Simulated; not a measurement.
The starting structures come from a database of crystals and need not be the phases stable at ambient conditions.

 Where the default PAW files enter, the runs use the earlier of the program's two default sets.

By PBEsol, the system below comes out a metal.

Consider the following.

```yaml
crystal:
  lattice:
    - [4.89500, 0.00000, 0.00000]
    - [-1.42187, 5.98536, 0.00000]
    - [0.00000, 1.31418, 3.74227]
  atoms:
    - { symbol: Fe, position: [0.00000, 0.00000, 0.00000] }
    - { symbol: Fe, position: [0.50000, 0.00000, 0.00000] }
    - { symbol: Fe, position: [0.36432, 0.41180, 0.79410] }
    - { symbol: Fe, position: [0.63568, 0.58820, 0.20590] }
    - { symbol: Ge, position: [0.15105, 0.62458, 0.18771] }
    - { symbol: Ge, position: [0.84895, 0.37542, 0.81229] }
    - { symbol: Ge, position: [0.29261, 0.13748, 0.43126] }
    - { symbol: Ge, position: [0.70739, 0.86252, 0.56874] }
```

Space group of this cell: C2/m. The cell is taken as given; by PBEsol its mean pressure is -6.2 GPa.

Signs of the converged moments (0: under 0.4 μB), in the order of the atoms: + + + + 0 0 0 0.

The current flows along the normal of the first two printed cell vectors. No spin-orbit coupling; the value is a mean over 0.1 eV about the Fermi level. The run is spin-polarised; the ferromagnetic order is imposed and was not compared with others.

Problem. State the ballistic conductance per area according to the program with PBEsol.

Solution. 0.64 × 10¹⁵ S/m² for both spins, 0.36 from spin up and 0.27 from spin down (polarisation 14 %).
